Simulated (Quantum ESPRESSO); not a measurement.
Worked example: self-consistent single point of ZrC (I4mm, 2 atoms in the cell) in Quantum ESPRESSO.

Method of the run: PBE, PseudoDojo standard norm-conserving (PBE) pseudopotentials (plane waves; Quantum ESPRESSO).

```
CELL_PARAMETERS angstrom
      0.00000     2.35705     2.35705
      2.35705     0.00000     2.35705
      2.35705     2.35705     0.00000
ATOMIC_POSITIONS crystal
  Zr 0.01061 0.01061 0.98939
  C  0.50000 0.50000 0.50000
```

Reference input (self-consistent single point, DFT, PBE, plane waves, PseudoDojo standard norm-conserving (PBE) pseudopotentials): ecutwfc = 85 Ry; occupations = smearing; smearing = fd; degauss = 0.0073499 Ry; potentials = {Zr: Zr.upf, C: C.upf}; K_POINTS = automatic 8 8 8 0 0 0; conv_thr = 1e-10 Ry. This run's input differs from it in these lines:

```diff
@@ -14,4 +14,4 @@
    occupations = 'smearing',
-   smearing = 'fd',
-   degauss = 0.0073499,
+   smearing = 'gauss',
+   degauss = 0.036749,
 /
@@ -27,3 +27,3 @@
 K_POINTS automatic
-8 8 8  0 0 0
+13 13 13  0 0 0
 CELL_PARAMETERS angstrom
```

Log, with long lists cut:

```
     Self-consistent Calculation

     iteration #  1     ecut=    85.00 Ry     beta= 0.70

     total energy              =    -113.08883695 Ry
     estimated scf accuracy    <       0.61588119 Ry

     iteration #  2     ecut=    85.00 Ry     beta= 0.70

     total energy              =    -113.20782610 Ry
     estimated scf accuracy    <       1.29201313 Ry

     iteration #  3     ecut=    85.00 Ry     beta= 0.70

     total energy              =    -113.41148966 Ry
     estimated scf accuracy    <       0.01120083 Ry

   [... 9 blocks of this kind left out ...]

     iteration # 13     ecut=    85.00 Ry     beta= 0.70

     total energy              =    -113.41692978 Ry
     estimated scf accuracy    <          7.3E-10 Ry

     iteration # 14     ecut=    85.00 Ry     beta= 0.70
     End of self-consistent calculation

     Number of k-points >= 100: set verbosity='high' to print the bands.

     the Fermi energy is    14.8477 ev

!    total energy              =    -113.41692978 Ry
     estimated scf accuracy    <          6.1E-11 Ry
     smearing contrib. (-TS)   =      -0.00313992 Ry
     internal energy E=F+TS    =    -113.41378986 Ry

     convergence has been achieved in  14 iterations

     Forces acting on atoms (cartesian axes, Ry/au):

     atom    1 type  1   force =     0.00000000    0.00000000   -0.01338144
     atom    2 type  2   force =     0.00000000    0.00000000    0.01338144

     Total force =     0.018924     Total SCF correction =     0.000001

          total   stress  (Ry/bohr**3)                   (kbar)     P=       -3.56
  -0.00003798   0.00000000  -0.00000000           -5.59        0.00       -0.00
  -0.00000000  -0.00003798  -0.00000000           -0.00       -5.59       -0.00
  -0.00000000  -0.00000000   0.00000343           -0.00       -0.00        0.50

   JOB DONE.
```

The run converged in 14 iterations. Against the reference run the free energy falls by 8.7 meV/atom, the pressure moves little (-0.43 to -0.36 GPa) and the largest force hardly changes (0.342 to 0.344 eV/Å).

The starting cell has typed, rounded lattice constants, without a prior relaxation at this level. Its lattice was rescaled by up to half a per cent. One atom was moved a little off its site on purpose.

Cost on one core of a shared machine: roughly 60 s.
